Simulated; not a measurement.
## MgO, response to strain

Take MgO in the rock salt structure (space group Fm-3m, No. 225; a = 4.254 Å) as the base. Axes: x, y, z lie along the cube axes.

Strains are applied to the cell and any free atomic positions relax.

Computed with PBE, PAW, 420 eV (no spin-orbit coupling).

Notes on the quantities. pressure: mean of the normal stresses, compression positive.

```csv
change,volume per atom,pressure,band gap
base,9.62 Å³,0.01 GPa,4.46 eV
uniaxial strain ε_zz = −3.00 %,9.33 Å³,5.15 GPa,4.72 eV
uniaxial strain ε_zz = −2.50 %,9.38 Å³,4.20 GPa,___
uniaxial strain ε_zz = −1.50 %,9.48 Å³,___,4.59 eV
uniaxial strain ε_zz = −1.00 %,9.52 Å³,1.57 GPa,4.55 eV
uniaxial strain ε_zz = −0.50 %,9.57 Å³,0.77 GPa,___
uniaxial strain ε_zz = +1.50 %,9.77 Å³,-2.08 GPa,4.30 eV
uniaxial strain ε_zz = +2.00 %,9.81 Å³,-2.72 GPa,4.25 eV
uniaxial strain ε_zz = +2.50 %,9.86 Å³,-3.32 GPa,4.20 eV
uniaxial strain ε_zz = +3.00 %,9.91 Å³,___,4.15 eV
```

**Question.** Some entries are withheld; estimate them.

**Answer.** 
- uniaxial strain ε_zz = −2.50 %, band gap: 4.68 eV
- uniaxial strain ε_zz = −1.50 %, pressure: 2.40 GPa
- uniaxial strain ε_zz = −0.50 %, band gap: 4.50 eV
- uniaxial strain ε_zz = +3.00 %, pressure: -3.90 GPa

Stability against distortions was not tested.
